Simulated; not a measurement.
Start of a relaxation of Hf(Si,Ge)O4 alloy cell Hf2GeO8Si (zircon start), prepared with a machine-learned potential:

```yaml
crystal:
  lattice:
    - [0.00000, 0.00000, -6.11948]
    - [0.00000, 6.68654, 0.00000]
    - [6.67968, 0.00000, 0.00000]
  atoms:
    - { symbol: Hf, position: [0.01338, 0.00000, 0.00000] }
    - { symbol: Hf, position: [0.49002, 0.50000, 0.50000] }
    - { symbol: Hf, position: [0.73662, 0.50000, 0.00000] }
    - { symbol: Hf, position: [0.25998, 0.00000, 0.50000] }
    - { symbol: Ge, position: [0.75741, 0.00000, 0.50000] }
    - { symbol: Si, position: [0.24200, 0.50000, 0.00000] }
    - { symbol: Si, position: [0.50800, 0.00000, 0.00000] }
    - { symbol: Ge, position: [0.99259, 0.50000, 0.50000] }
    - { symbol: O, position: [0.18856, 0.31003, 0.50000] }
    - { symbol: O, position: [0.68529, 0.81621, 0.00000] }
    - { symbol: O, position: [0.95260, 0.00000, 0.69041] }
    - { symbol: O, position: [0.42236, 0.50000, 0.18271] }
    - { symbol: O, position: [0.68529, 0.18379, 0.00000] }
    - { symbol: O, position: [0.18856, 0.68997, 0.50000] }
    - { symbol: O, position: [0.95260, 0.00000, 0.30959] }
    - { symbol: O, position: [0.42236, 0.50000, 0.81729] }
    - { symbol: O, position: [0.56144, 0.18997, 0.50000] }
    - { symbol: O, position: [0.06471, 0.68379, 0.00000] }
    - { symbol: O, position: [0.32764, 0.00000, 0.18271] }
    - { symbol: O, position: [0.79740, 0.50000, 0.69041] }
    - { symbol: O, position: [0.56144, 0.81003, 0.50000] }
    - { symbol: O, position: [0.06471, 0.31621, 0.00000] }
    - { symbol: O, position: [0.79740, 0.50000, 0.30959] }
    - { symbol: O, position: [0.32764, 0.00000, 0.81729] }
```

Method: PBE (plane waves to 420 eV, PAW). No spin–orbit coupling. Its k-point mesh 4×4×4, Fermi–Dirac width 0.01 eV.

Held fixed: nothing of the cell; free forces relaxed under 0.03 eV/Å.

What does it relax into, and how much energy is released?

The energy falls by 0.047 eV, and the end has space group Pmma, which the start had and the run cannot lower.

```yaml
crystal:
  lattice:
    - [0.00000, 0.00000, -6.16873]
    - [0.00000, 6.69377, 0.00000]
    - [6.69018, 0.00000, 0.00000]
  atoms:
    - { symbol: Hf, position: [0.01152, 0.00000, 0.00000] }
    - { symbol: Hf, position: [0.49115, 0.50000, 0.50000] }
    - { symbol: Hf, position: [0.73848, 0.50000, 0.00000] }
    - { symbol: Hf, position: [0.25885, 0.00000, 0.50000] }
    - { symbol: Ge, position: [0.75576, 0.00000, 0.50000] }
    - { symbol: Si, position: [0.24393, 0.50000, 0.00000] }
    - { symbol: Si, position: [0.50607, 0.00000, 0.00000] }
    - { symbol: Ge, position: [0.99424, 0.50000, 0.50000] }
    - { symbol: O, position: [0.19148, 0.31108, 0.50000] }
    - { symbol: O, position: [0.68365, 0.81663, 0.00000] }
    - { symbol: O, position: [0.95313, 0.00000, 0.68926] }
    - { symbol: O, position: [0.42310, 0.50000, 0.18256] }
    - { symbol: O, position: [0.68365, 0.18337, 0.00000] }
    - { symbol: O, position: [0.19148, 0.68892, 0.50000] }
    - { symbol: O, position: [0.95313, 0.00000, 0.31074] }
    - { symbol: O, position: [0.42310, 0.50000, 0.81744] }
    - { symbol: O, position: [0.55852, 0.18892, 0.50000] }
    - { symbol: O, position: [0.06635, 0.68337, 0.00000] }
    - { symbol: O, position: [0.32690, 0.00000, 0.18256] }
    - { symbol: O, position: [0.79687, 0.50000, 0.68926] }
    - { symbol: O, position: [0.55852, 0.81108, 0.50000] }
    - { symbol: O, position: [0.06635, 0.31663, 0.00000] }
    - { symbol: O, position: [0.79687, 0.50000, 0.31074] }
    - { symbol: O, position: [0.32690, 0.00000, 0.81744] }
```
